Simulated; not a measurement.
## Element substitutions in BN

Consider BN in the h-BN type structure (space group P6_3/mmc, No. 194).

```
BN
1.0
    2.50046     0.00000     0.00000
   -1.25023     2.16546     0.00000
    0.00000     0.00000     6.41170
B N
2 2
Direct
  0.33333   0.66667   0.25000
  0.66667   0.33333   0.75000
  0.33333   0.66667   0.75000
  0.66667   0.33333   0.25000
```

Each row replaces one element on all its sites; cell and atoms are relaxed.

Levels (PAW): PBEsol-D3(BJ) (420 eV, no spin-orbit coupling); r2SCAN (500 eV, scalar-relativistic without spin-orbit coupling); PBEsol+SOC (420 eV, noncollinear with spin-orbit coupling).

Band gaps by level, all at the geometries relaxed with PBEsol-D3(BJ):

| case | PBEsol-D3(BJ) | r2SCAN | PBEsol+SOC |
|---|---|---|---|
| base | 4.08 eV | 4.75 eV | 4.08 eV |
| N → C | zero | zero | zero |
| B → P | zero | zero | zero |
| B → As | zero | zero | zero |

The other levels were not relaxed again; they use the same geometry. Differences between runs with and without spin-orbit coupling are approximate. The substituted structures are hypothetical: each was relaxed in the symmetry of its start, which keeps the layers flat, and not tested for stability. With N → C and B → As the layers collapse onto each other (c = 4.52 and 4.56 Å, against 6.41 Å in BN), so these zero gaps are not those of well-separated sheets. Whether a small gap is open or closed can change with the level of theory.
